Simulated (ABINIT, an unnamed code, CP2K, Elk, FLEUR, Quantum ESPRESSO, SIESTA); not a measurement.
**Code comparison for LuIn₃ (Pm-3m, 4 atoms in the cell)**

Self-consistent single point, at a second geometry (lattice scaled by 0.98). First geometry:

```xyz
4
Lattice="4.5739 0.0000 0.0000 0.0000 4.5739 0.0000 0.0000 0.0000 4.5739" Properties=species:S:1:pos:R:3 pbc="T T T"
Lu     0.0000     0.0000     0.0000
In     2.2870     0.0000     2.2870
In     0.0000     2.2870     2.2870
In     2.2870     2.2870     0.0000
```

Shared settings, as the unnamed code writes them: kpoints.mp_grid.grid = 6 6 6; scf.occupations.method = fermi_dirac; scf.occupations.width = 0.05 eV. Potentials and cutoffs stand in the table.

```
code                                                                                                                                      model  ΔF from the first geometry (meV/atom)  pressure (GPa)           cutoff
----------------  -----------------------------------------------------------------------------------------------------------------------------  -------------------------------------  --------------  ---------------
ABINIT                                                                                       PBEsol, PAW (JTH v2.0 PBE PAW, files made for PBE)                                   -3.1            1.38            24 Ha
SIESTA            GGA PBEsol, numerical atomic orbitals DZP, PseudoDojo PBEsol standard norm-conserving potentials (rewritten from UPF to PSML)                                   -8.0            1.75      grid 400 Ry
Quantum ESPRESSO                                                                             PBEsol, PSlibrary ultrasoft (PBE) pseudopotentials                                   -1.6            0.30            50 Ry
CP2K                                                                 PBEsol, GPW, TZVP-MOLOPT-SR-GTH basis, GTH-PBE potentials (GTH_POTENTIALS)                                    2.4            2.32      grid 500 Ry
unnamed                                                                                                 PBEsol, default PAW files made with PBE                                   -2.9            1.62           420 eV
FLEUR                                                                           PBEsol, all-electron FLAPW (FLEUR), scalar-relativistic valence                                   -2.2               –  Kmax 3.8 1/bohr
Elk                                                             PBEsol, all-electron FP-LAPW, Elk's shipped species files, default APW+lo basis                                   -2.4               –          default
```

For Quantum ESPRESSO (by 1.5 GPa) the energy change implies a higher mean pressure, against the two pressures, than for the other programs: a sign of finite-basis (Pulay) stress.

A dash marks a value that a program does not give, or that is left out as unsure.

On the unnamed code's run: spin-orbit coupling is off.

The spread over the programs that give each value: ΔF from the first geometry within 10.4 meV/atom; pressure within 2.02 GPa.

SIESTA and CP2K use small atom-centred bases, whose incompleteness enters pressures, forces and empty levels differently from a plane-wave cutoff. FLEUR and Elk treat all electrons, but the usual bases taken here (sphere radii, linearisation, local orbitals, empty states) were not tested for convergence, so the values are no reference for the others. The unnamed code's pressure is given at a fixed set of plane waves, as the other plane-wave codes print theirs; with its correction for the finite basis it is 1.67 GPa. In the pressure, Quantum ESPRESSO (by 1.08) lies more than 1 GPa from the median of the plane-wave programs.

The starting cell comes from a database of computed structures (which also holds hypothetical and non-ambient phases and stackings), without a prior relaxation at this level. For this run, on top of that: lattice scaled by 0.98.

Keys are those of the unnamed code.
